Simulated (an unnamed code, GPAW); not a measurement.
A GPAW input for a self-consistent single point of BaB2Rh2 (I4/mmm, 5 atoms in the cell) (DFT LDA (Perdew-Wang 92), plane waves, GPAW PAW datasets LDA (gpaw-data 1.0.1)):

```python
from ase import Atoms
from ase.units import GPa
from gpaw import GPAW, PW

atoms = Atoms(['Ba', 'B', 'B', 'Rh', 'Rh'],
              cell=[[-1.984414, 1.984414, 5.820402],
                    [1.984414, -1.984414, 5.820402],
                    [1.984414, 1.984414, -5.820402]],
              scaled_positions=[[0.000000, 0.000000, 0.000000],
                                [0.683200, 0.683200, 0.000000],
                                [0.316800, 0.316800, 0.000000],
                                [0.750000, 0.250000, 0.500000],
                                [0.250000, 0.750000, 0.500000]],
              pbc=True)

calc = GPAW(mode=PW(900),
            xc='LDA',
            kpts=(9, 9, 9),
            occupations={'name': 'methfessel-paxton', 'width': 0.1, 'order': 0},
            nbands=-9,
            convergence={'forces': 0.001},
            symmetry={'symmorphic': False, 'tolerance': 0.0005},
            maxiter=120,
            txt='-')

atoms.calc = calc

energy = atoms.get_potential_energy()
print('Energy (eV):', round(energy, 6))
forces = atoms.get_forces()
print('Forces (eV/Ang):')
print(forces.round(5))
stress = atoms.get_stress()
print('Stress (GPa, Voigt):', (stress / GPa).round(4))
```

Give the unnamed-code input for the same structure, mesh, smearing and functional.

One input that does it (others would too):

Unnamed-code input:
```yaml
# Ba(BRh)2
crystal:
  lattice:
    - [-1.98441400, 1.98441400, 5.82040200]
    - [1.98441400, -1.98441400, 5.82040200]
    - [1.98441400, 1.98441400, -5.82040200]
  atoms:
    - { symbol: Ba, position: [0.00000000, 0.00000000, 0.00000000] }
    - { symbol: B, position: [0.68320000, 0.68320000, 0.00000000] }
    - { symbol: B, position: [0.31680000, 0.31680000, 0.00000000] }
    - { symbol: Rh, position: [0.75000000, 0.25000000, 0.50000000] }
    - { symbol: Rh, position: [0.25000000, 0.75000000, 0.50000000] }
kpoints:
  mp_grid: { grid: [9, 9, 9] }
hamiltonian:
  xc: lda
  pseudopotentials: { paw: { folder: ./paw }, kind: paw }
scf:
  occupations: { method: gaussian, width: 0.0073 Ry }
output:
  forces: true
  eigenvalues: true
  stress: true
```

Basis settings and potentials, where a program has them, do not carry over. This input uses DFT, LDA (PW92), plane waves, PAW files made with PBE. LDA parametrisations can differ slightly between programs. The width in Ry is rounded to four decimals.

The starting cell comes from a database of computed structures (which also holds hypothetical and non-ambient phases and stackings), without a prior relaxation at this level. Its lattice was rescaled by a random factor within 2.5 % of one.
